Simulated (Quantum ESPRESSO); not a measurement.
A working Quantum ESPRESSO input for Ta5Al3 (P6_3/mcm, 16 atoms in the cell) (DFT, LDA (PW92), plane waves, PseudoDojo standard norm-conserving (LDA) pseudopotentials):

```fortran
&control
    calculation = 'scf'
    prefix = 'scf'
    outdir = './tmp'
    pseudo_dir = './'
    verbosity = 'high'
    tprnfor = .true.
    tstress = .true.
/
&system
    ibrav = 4
    celldm(1) = 14.77571226
    celldm(3) = 0.6694040091
    nat = 16
    ntyp = 2
    ecutwfc = 60
    occupations = 'smearing'
    smearing = 'marzari-vanderbilt'
    degauss = 0.0036749
/
&electrons
    conv_thr = 1.0d-10
/
ATOMIC_SPECIES
Ta   180.9479  Ta.upf
Al    26.9815  Al.upf
ATOMIC_POSITIONS crystal
Ta    0.66666667    0.33333333    0.50000000
Ta    0.33333333    0.66666667    0.50000000
Ta    0.33333333    0.66666667    0.00000000
Ta    0.66666667    0.33333333    0.00000000
Ta    0.77006000    0.77006000    0.25000000
Ta    0.22994000    0.22994000    0.75000000
Ta    0.00000000    0.77006000    0.75000000
Ta    0.00000000    0.22994000    0.25000000
Ta    0.22994000    0.00000000    0.25000000
Ta    0.77006000    0.00000000    0.75000000
Al    0.40461000    0.40461000    0.25000000
Al    0.59539000    0.59539000    0.75000000
Al    0.00000000    0.40461000    0.75000000
Al    0.00000000    0.59539000    0.25000000
Al    0.59539000    0.00000000    0.25000000
Al    0.40461000    0.00000000    0.75000000
K_POINTS automatic
3 3 3  0 0 0
```

The run converged in 14 iterations: free energy E − TS -18119.0809 eV; Fermi level (on the code's own zero) 14.35 eV; pressure -9.95 GPa; largest force (vector length) 0.157 eV/Å. Each of these slips is then made, one at a time:

(1) The line is moved into `&system`:
```diff
+    conv_thr = 1.0d-10
-    conv_thr = 1.0d-10
```

(2)
```diff
-/
-&electrons
-    conv_thr = 1.0d-10
```

(3) At the end of `&system`:
```diff
-/
```

Question: Predict the outcome of each change.

Answer: 
(1) A keyword in the wrong namelist. The program stopped before any SCF iteration.
```
Error in routine  read_namelists (1):
bad line in namelist &system: "    conv_thr = 1.0d-10" (error could be in the previous line)
```

(2) A required namelist left out. The program stopped before any SCF iteration.
```
Error in routine  read_namelists (1):
bad line in namelist &electrons: "3 3 3  0 0 0" (error could be in the previous line)
```

(3) A namelist without its closing slash. The program stopped before any SCF iteration.
```
Error in routine  read_namelists (1):
bad line in namelist &system: "&electrons" (error could be in the previous line)
```

The starting cell comes from a database of computed structures (which also holds hypothetical and non-ambient phases and stackings), without a prior relaxation at this level. Spin polarisation is off. In the base run, with a pressure of about -10 GPa the cell is away from its equilibrium volume at this level. Without a gap this mesh is coarse (it stands for a supercell whose shortest vector is 16 Å).

Left out of this page: 4 runs of the series outside the window shown, repeating another row's setting, or not comparable.
